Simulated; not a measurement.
Take Mo in the bcc (W type) structure (space group Im-3m, No. 229; a = 3.161 Å; relaxed with 0.1 eV smearing) as the base. Axes: x, y, z lie along the cube axes.

Method: PBE (PAW; 420 eV plane waves; spin-orbit coupling left out).

Strains are applied to the cell and any free atomic positions relax.

One change was made to it. Results:

```csv
quantity,base,after
"pressure (mean of the normal stresses, compression positive)",0.0 GPa,-8.3 GPa
energy relative to the base (free energy F),0 meV/atom,+25 meV/atom
```

Question: Name the change that was made.
A) strain tensor (xx, yy, zz, yz, xz, xy) = (+0.34, −0.62, +0.03, −1.55, −0.30, +0.49) %
B) strain tensor (xx, yy, zz, yz, xz, xy) = (+1.61, +1.82, +0.17, −0.36, +1.43, +1.40) %
C) tensor shear ε_xy = −2.69 %
D) uniaxial strain ε_xx = −4.09 %
E) uniaxial strain ε_xx = −0.72 %

Answer: B, strain tensor (xx, yy, zz, yz, xz, xy) = (+1.61, +1.82, +0.17, −0.36, +1.43, +1.40) %. For comparison, the energy relative to the base in the other runs: uniaxial strain ε_xx = −0.72 % gives +1.2 meV/atom; tensor shear ε_xy = −2.69 % gives +14 meV/atom; strain tensor (xx, yy, zz, yz, xz, xy) = (+0.34, −0.62, +0.03, −1.55, −0.30, +0.49) % gives +6.1 meV/atom; uniaxial strain ε_xx = −4.09 % gives +41 meV/atom.

Stability against distortions was not tested. All final runs are without spin polarisation.
